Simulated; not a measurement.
We consider Nd3Al (P6₃/mmc, No. 194; cell taken from a computed entry), described by PBEsol (PAW).

Numerical settings: plane-wave cutoff 500 eV, 12×12×10 k mesh (along the axes of the cell as run), Fermi–Dirac smearing 0.1 eV, spin-polarised start, scalar-relativistic PAW data made under PBE.

Computed at the level's own relaxed cell.

Predict the volume per atom, lattice parameter a and lattice parameter c.


- volume per atom: 25.14 Å³/atom
- lattice parameter a: 6.617 Å
- lattice parameter c: 5.303 Å

The run finds no gap.

Note: the magnetic order (ferromagnetic) was assumed, not searched for or taken from measurement; the relaxation could not lower the start's symmetry, so the cell can be a saddle point above a distorted one; the 4f shell is treated without U or exact exchange, so its levels and filling can be wrong, and 4f electrons that bond too strongly can make the cell too small.

Spin–orbit coupling is not included.

Computed values are for the static lattice.

The program is a quantum-chemistry and plane-wave code.
